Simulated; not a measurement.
Band-edge transport in semiconductors and insulators: ZrO2 (Fm-3m) under several functionals (unnamed code without spin-orbit coupling). The PBE cell:

```yaml
crystal:
  lattice:
    - [0.00000, 2.55791, 2.55791]
    - [2.55791, 0.00000, 2.55791]
    - [2.55791, 2.55791, 0.00000]
  atoms:
    - { symbol: Zr, position: [0.00000, 0.00000, 0.00000] }
    - { symbol: O, position: [0.25000, 0.25000, 0.25000] }
    - { symbol: O, position: [0.75000, 0.75000, 0.75000] }
```

```csv
Functional,cell relaxed with,volume (Å³/atom),band gap,electron conductivity mass,hole conductivity mass,"Seebeck coefficient, n-type 1e19 cm⁻³"
PBE,PBE,11.16,3.32 eV,1.00 mₑ,0.74 mₑ,-361 μV/K
PBEsol,PBEsol,10.82,3.33 eV,0.92 mₑ,0.72 mₑ,-352 μV/K
r2SCAN,PBEsol,10.82,(withheld),(withheld),(withheld),(withheld)
```

### Question
Given the cheaper levels, estimate the r2SCAN row.

### Answer

- r2SCAN, band gap: 3.93 eV
- r2SCAN, electron conductivity mass: 1.00 mₑ
- r2SCAN, hole conductivity mass: 0.73 mₑ
- r2SCAN, Seebeck coefficient, n-type 1e19 cm⁻³: -361 μV/K

For the band gap, PBE gives 3.32 eV and r2SCAN 3.93 eV: PBE lies 16 % below.

Masses are for dilute carriers at 300 K, harmonic means over directions unless an axis is named. Seebeck coefficients are for the stated density at 300 K, with one relaxation time for all states and whether or not that doping can be reached. Spin-orbit coupling is left out.

ZrO2 (Fm-3m) is not the form stable at room temperature and pressure; it is a metastable, high-pressure, high- or low-temperature or hypothetical form.
